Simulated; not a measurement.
## Response to strain in CsPbCl3

Take CsPbCl3 in the cubic perovskite structure (space group Pm-3m, No. 221; a = 5.521 Å) as the base.

Strains are applied to the cell and any free atomic positions relax.

Method: LDA, PAW, 420 eV (without spin-orbit coupling).

Notes on the quantities. electron mass: degenerate bands, along [100].

```json
[
 {"case": "base", "width of the top valence band": "2.83 eV", "electron mass": "0.093, 0.75, 0.75 mₑ (at R)", "hole mass": "0.14 mₑ (at R)", "shortest interatomic distance": "2.760 Å"},
 {"case": "isotropic strain −3.00 %", "width of the top valence band": "3.61 eV", "electron mass": "0.071, 0.66, 0.66 mₑ (at R)", "hole mass": "0.095 mₑ (at R)", "shortest interatomic distance": "2.678 Å"},
 {"case": "isotropic strain −2.40 %", "width of the top valence band": "3.44 eV", "electron mass": "0.076, 0.68, 0.68 mₑ (at R)", "hole mass": "0.10 mₑ (at R)", "shortest interatomic distance": "2.694 Å"},
 {"case": "isotropic strain −1.80 %", "width of the top valence band": "3.28 eV", "electron mass": "0.080, 0.69, 0.69 mₑ (at R)", "hole mass": "0.11 mₑ (at R)", "shortest interatomic distance": "2.711 Å"},
 {"case": "isotropic strain −1.20 %", "width of the top valence band": "3.13 eV", "electron mass": "0.085, 0.71, 0.71 mₑ (at R)", "hole mass": "0.12 mₑ (at R)", "shortest interatomic distance": "2.727 Å"},
 {"case": "isotropic strain −0.60 %", "width of the top valence band": "2.97 eV", "electron mass": "0.089, 0.73, 0.73 mₑ (at R)", "hole mass": "0.13 mₑ (at R)", "shortest interatomic distance": "2.744 Å"}
]
```

With Pb present, leaving out spin-orbit coupling can change the band edges. The levels and masses belong to the bands next to the band gap. Masses are band curvatures over ±0.01 Å⁻¹ around the edge. Whether these cells are dynamically stable was not tested. Many cubic perovskites are stable only at high temperature; tilts and polar distortions were not tested. This is not the structure that CsPbCl3 has at room temperature and ambient pressure.
